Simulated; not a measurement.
Results of r²SCAN-D4 (PAW) for cubic perovskite RbCdF₃.

Settings: plane-wave cutoff 560 eV, 8×8×8 k mesh, Fermi–Dirac smearing 0.01 eV, scalar-relativistic PAW data made under PBE.

Cell (relaxed at this level):

Space group Pm-3m (No. 221); a = 4.406 Å, b = 4.406 Å, c = 4.406 Å, α = 90.00°, β = 90.00°, γ = 90.00°

| atom | site | symmetry | x | y | z |
|---|---|---|---|---|---|
| Rb | 1a | m-3m | 0.0000 | 0.0000 | 0.0000 |
| Cd | 1b | m-3m | 0.5000 | 0.5000 | 0.5000 |
| F | 3c | 4/mm.m | 0.0000 | 0.5000 | 0.5000 |

Question: Predict the band gap and smallest direct gap on the k points sampled.

Answer: 
band gap: 3.96 eV
smallest direct gap on the k points sampled: 5.66 eV

Note: the relaxation could not lower the start's symmetry, so the cell can be a saddle point above a distorted one.

Spin–orbit coupling is not included.

The computed numbers hold no vibrational or temperature effects.

Computing time: about 2.5 core-minutes (a rough figure).
